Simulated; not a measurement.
```xyz
24
Lattice="4.0389 0.0000 0.0000 0.0000 4.0389 0.0000 0.0000 0.0000 35.3559" Properties=species:S:1:pos:R:3 pbc="T T T"
Ca     0.0000     0.0000     0.0584
S      2.0194     2.0194     0.1300
Ca     2.0194     2.0194     2.9634
S      0.0000     0.0000     2.9444
Ca     0.0000     0.0000     5.8048
S      2.0194     2.0194     5.8121
Ca     2.0194     2.0194     8.6687
S      0.0000     0.0000     8.6615
Ca     0.0000     0.0000    11.5101
S      2.0194     2.0194    11.5292
Ca     2.0194     2.0194    14.4151
S      0.0000     0.0000    14.3435
Ag     0.0000     0.0000    16.9072
Br     2.0194     2.0194    17.4271
Ag     2.0194     2.0194    20.5080
Br     0.0000     0.0000    20.3587
Ag     0.0000     0.0000    23.3379
Br     2.0194     2.0194    23.4400
Ag     2.0194     2.0194    26.4915
Br     0.0000     0.0000    26.3894
Ag     0.0000     0.0000    29.3214
Br     2.0194     2.0194    29.4707
Ag     2.0194     2.0194    32.9222
Br     0.0000     0.0000    32.4023
```

Methods: PBE (plane waves to 420 eV, PAW); HSE06 (plane waves to 420 eV, PAW). Geometries and values that name no level are of the first. Spin–orbit coupling is left out; PBE gaps are too small against experiment. Its k-point mesh 6×6×1, Fermi–Dirac width 0.01 eV. HSE06 ran on meshes of its own (4×4×1, 5×5×4); its edges and gaps are taken over the mesh and over extra points off it, mostly where PBE has its edges.

**Question.** This cell holds two materials in layers. Name them, and give its gap and band alignment.

**Answer.** A (001) superlattice of 6 layers of CaS and 6 of AgBr (both in the rock salt type), in-plane lattice that of CaS; the cell holds Ca6S6Ag6Br6. Offsets are the edge of AgBr less that of CaS.
The strain of bulk AgBr held on this lattice, in plane and along the normal is -2.19 %, then +2.97 % and the PBE gap of the superlattice over the mesh and listed points off it comes out as 0.80 eV. The HSE06 gap of the superlattice over the mesh and listed points off it is 2.09 eV. The valence offset, AgBr less CaS (PBE) comes out as +1.14 eV and the conduction offset, AgBr less CaS (PBE) is -0.71 eV. The alignment (PBE) is type I (straddling) and the valence offset, AgBr less CaS (HSE06 edges on the PBE line-up) is +0.86 eV. The conduction offset, AgBr less CaS (HSE06 edges on the PBE line-up) comes out as -0.70 eV and the alignment (HSE06 edges on the PBE line-up) is type I (straddling). The valence offset with the HSE06 line-up comes out as +1.02 eV and the conduction offset with the HSE06 line-up is -0.55 eV.
